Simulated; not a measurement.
Ru on the 1x1 (111) surface of fcc Ag, one in a 2x2 cell, energies for each (29.8 Å²). Energies are against an atom of hcp Ru, without zero-point or thermal terms; each row is named by its start.

All values below come from PBE (plane waves to 420 eV, PAW).

Model: 16-atom Ag slab, 7.1 Å thick at the start under the adsorbate (thin: gaps and levels are the slab's own), 6x6x1 mesh, Fermi-Dirac 0.1 eV, dipole correction, 8 atoms held, the rest relaxed; each run with such symmetry as its start has; spin-polarised, no spin-orbit, no U, no dispersion correction.

A negative adsorption energy means that the adsorbate is more stable on the surface than in its reference. Starts that drift may end in the same place. In the top row, symmetry keeps Ru from sliding sideways, and the Ag atom under it ends pushed down below the rest of its layer; this need not be a stable site. Heights count from the host atoms within 0.3 Å of the top one.

```csv
starting site,E_ads (eV),height (Å),nearest host atom (Å),bonded to,Δ work function (eV),lateral drift (Å),moment (μB)
top Ag,___,1.26,Ag 2.50,7 Ag,___,0.0,2.4
hollow Ag-Ag-Ag over Ag at depth 2.4 Å,4.37,1.99,Ag 2.67,3 Ag,-0.68,0.0,2.6
hollow Ag-Ag-Ag over Ag at depth 4.7 Å,4.35,1.98,Ag 2.67,3 Ag,-0.68,0.0,2.5
bridge Ag-Ag (span 2.9 Å),4.35,1.98,Ag 2.67,3 Ag,-0.68,0.8,2.5
```

Question: What belongs in the gaps?

Answer: 
- top Ag, E_ads (eV): 4.98
- top Ag, Δ work function (eV): -0.40
